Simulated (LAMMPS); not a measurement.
Symmetric tilt boundaries about [1-10] in BN (zinc blende) at 0 K, each the lowest of many starting structures.

All values are model results, not measurements: classical force field (static), pair style extep, file BN.extep, run in LAMMPS. This potential was developed for hexagonal BN, so its use on boundaries in zinc blende is an extrapolation and the energies may be far off.

```tsv
rotation (°)	energy	Σ	excess volume	plane
38.9	7.83 J/m²	9	0.51 Å	(114)
70.5	6.45 J/m²	3	0.08 Å	(112)
141	8.31 J/m²	9	0.59 Å	(221)
```

Caution: the lowest energy was reached by under three starts, so a lower structure may have been missed.

Caution: in zinc blende a boundary also has a polarity, which the axes of the two grains fix.
